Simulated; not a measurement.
Start of a relaxation of CsSnBr3/CsGeI3 cubic perovskite (001) superlattice Cs8Sn5Br14Ge3I10 on CsGeI3, with like interfaces (CsSnBr3 and CsGeI3 held in this type, which need not be the stable form; untilted and non-polar, as the cell's symmetry holds it, where a distortion can lie lower):

```
CELL_PARAMETERS angstrom
      5.98811     0.00000     0.00000
      0.00000     5.98811     0.00000
      0.00000     0.00000    47.14014
ATOMIC_POSITIONS crystal
  Cs 0.00000 0.00000 0.06171
  Br 0.50000 0.50000 0.06171
  Sn 0.50000 0.50000 0.12342
  Br 0.50000 0.00000 0.12342
  Br 0.00000 0.50000 0.12342
  Cs 0.00000 0.00000 0.18513
  Br 0.50000 0.50000 0.18513
  Sn 0.50000 0.50000 0.24685
  Br 0.50000 0.00000 0.24685
  Br 0.00000 0.50000 0.24685
  Cs 0.00000 0.00000 0.30856
  Br 0.50000 0.50000 0.30856
  Sn 0.50000 0.50000 0.37027
  Br 0.50000 0.00000 0.37027
  Br 0.00000 0.50000 0.37027
  Cs 0.00000 0.00000 0.43198
  Br 0.50000 0.50000 0.43198
  Sn 0.50000 0.50000 0.49369
  Br 0.50000 0.00000 0.49369
  Br 0.00000 0.50000 0.49369
  Cs 0.00000 0.00000 0.55630
  I  0.50000 0.50000 0.55630
  Ge 0.50000 0.50000 0.61982
  I  0.50000 0.00000 0.61982
  I  0.00000 0.50000 0.61982
  Cs 0.00000 0.00000 0.68333
  I  0.50000 0.50000 0.68333
  Ge 0.50000 0.50000 0.74685
  I  0.50000 0.00000 0.74685
  I  0.00000 0.50000 0.74685
  Cs 0.00000 0.00000 0.81036
  I  0.50000 0.50000 0.81036
  Ge 0.50000 0.50000 0.87387
  I  0.50000 0.00000 0.87387
  I  0.00000 0.50000 0.87387
  Cs 0.00000 0.00000 0.93739
  I  0.50000 0.50000 0.93739
  Sn 0.50000 0.50000 0.00000
  Br 0.50000 0.00000 0.00000
  Br 0.00000 0.50000 0.00000
```

Method: PBE (plane waves to 420 eV, PAW). No spin–orbit coupling. Its k-point mesh 5×5×1, Fermi–Dirac width 0.01 eV.

Held fixed: cell quantities a, b, angles; free forces relaxed under 0.02 eV/Å.

**Question.** What does it relax into, and how much energy is released?

**Answer.** The energy falls by 0.125 eV, and the end has space group P4/mmm, which the start had and the run cannot lower.

```
CELL_PARAMETERS angstrom
      5.98811     0.00000     0.00000
      0.00000     5.98811     0.00000
      0.00000     0.00000    47.72581
ATOMIC_POSITIONS crystal
  Cs 0.00000 0.00000 0.06172
  Br 0.50000 0.50000 0.06260
  Sn 0.50000 0.50000 0.12425
  Br 0.50000 0.00000 0.12439
  Br 0.00000 0.50000 0.12439
  Cs 0.00000 0.00000 0.18523
  Br 0.50000 0.50000 0.18543
  Sn 0.50000 0.50000 0.24685
  Br 0.50000 0.00000 0.24685
  Br 0.00000 0.50000 0.24685
  Cs 0.00000 0.00000 0.30846
  Br 0.50000 0.50000 0.30826
  Sn 0.50000 0.50000 0.36944
  Br 0.50000 0.00000 0.36930
  Br 0.00000 0.50000 0.36930
  Cs 0.00000 0.00000 0.43198
  Br 0.50000 0.50000 0.43109
  Sn 0.50000 0.50000 0.49183
  Br 0.50000 0.00000 0.49096
  Br 0.00000 0.50000 0.49096
  Cs 0.00000 0.00000 0.55557
  I  0.50000 0.50000 0.55801
  Ge 0.50000 0.50000 0.62117
  I  0.50000 0.00000 0.62040
  I  0.00000 0.50000 0.62040
  Cs 0.00000 0.00000 0.68365
  I  0.50000 0.50000 0.68391
  Ge 0.50000 0.50000 0.74685
  I  0.50000 0.00000 0.74685
  I  0.00000 0.50000 0.74685
  Cs 0.00000 0.00000 0.81004
  I  0.50000 0.50000 0.80978
  Ge 0.50000 0.50000 0.87252
  I  0.50000 0.00000 0.87329
  I  0.00000 0.50000 0.87329
  Cs 0.00000 0.00000 0.93812
  I  0.50000 0.50000 0.93568
  Sn 0.50000 0.50000 0.00186
  Br 0.50000 0.00000 0.00274
  Br 0.00000 0.50000 0.00274
```
